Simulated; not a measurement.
Start from Sb in the A7 type structure (space group R-3m, No. 166; a = 4.3216 Å, c = 11.0390 Å (hexagonal axes)).

(Cell as relaxed with PBE-D3(BJ).)

Levels (PAW, earlier PAW set): PBE-D3(BJ) (420 eV, no spin-orbit coupling); PBEsol-D3(BJ) (420 eV, scalar-relativistic without spin-orbit coupling).

Each level relaxes its own structure.

```tsv
base	PBE-D3(BJ)	PBEsol-D3(BJ)
volume per atom	29.76 Å³	28.19 Å³
lattice parameter a	4.322 Å	4.269 Å
band gap	zero	zero
```

One thing is altered: cell and atoms relaxed at a pressure of 50 GPa. The two relaxations end in different structures: PBE-D3(BJ) in a slightly distorted fcc form (R-3m, twelve near neighbours), PBEsol-D3(BJ) in bcc (Im-3m).

```json
[
 {"quantity": "shortest interatomic distance", "PBE-D3(BJ)": "2.958 Å", "PBEsol-D3(BJ)": "[?]"},
 {"quantity": "band gap", "PBE-D3(BJ)": "zero", "PBEsol-D3(BJ)": "[?]"}
]
```

Task: Predict the PBEsol-D3(BJ) column.

Result: 
- shortest interatomic distance, PBEsol-D3(BJ): 2.863 Å
- band gap, PBEsol-D3(BJ): zero

PBE-D3(BJ)'s shortest interatomic distance lies 0.095 Å above PBEsol-D3(BJ)'s (3.3 %); the two agree on the band gap. The distances belong to different structures (near-fcc against bcc), so their difference is not that of the two functionals' bond lengths in one phase. Which form is lower in enthalpy was not compared at either level. Neither level is exact; PBEsol-D3(BJ) is the comparison here, not a measurement.

Spin-orbit coupling, missing from the scalar runs, can matter with Sb. Load acts through the strain it causes; cell and atoms are relaxed under it. Stability against distortions was not tested. No other phases were tried under pressure. Along this pressure series the structure jumps between pressure 30 GPa and pressure 50 GPa; cells beyond that are another form of it. Along this pressure series the structure jumps between pressure 3 GPa and pressure 7 GPa; cells beyond that are another form of it.
